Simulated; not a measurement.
## F on the unreconstructed (0001) surface of Nb2AlC (top plane Al), one in a 1x1 cell, started at the site 'bridge Al-Al (span 3.1 Å)'

These are PBE (plane waves to 420 eV, PAW) values and carry that method's errors.

Set-up: 10 atoms, 13.9 Å thick at the start under the adsorbate; mesh 10x10x1; 0.1 eV smearing; dipole correction on; 4 atoms held, the rest relaxed; start symmetry kept, larger cells not searched; no spin, no spin-orbit, no U, no dispersion correction.

The adsorption energy against ½ F2(g) is -427 kJ/mol, the work function of the top face is 4.94 eV and the change of the work function is 0.80 eV. The shift of the top vacuum level against the same slab when clean is 0.80 eV and the energy released by relaxation is 0.45 eV. The height of the binding atom over the top host atoms is 1.218 Å and the nearest atom of each host element to the binding atom comes out as Al at 1.99 Å (two such Al, periodic images of each other), Nb at 3.66 Å, C at 4.70 Å. The host atoms bonded to the adsorbate at the end is Al and the largest move of a host atom comes out as 0.15 Å. The cost is roughly 3 core-minutes.

More negative is more strongly bound.
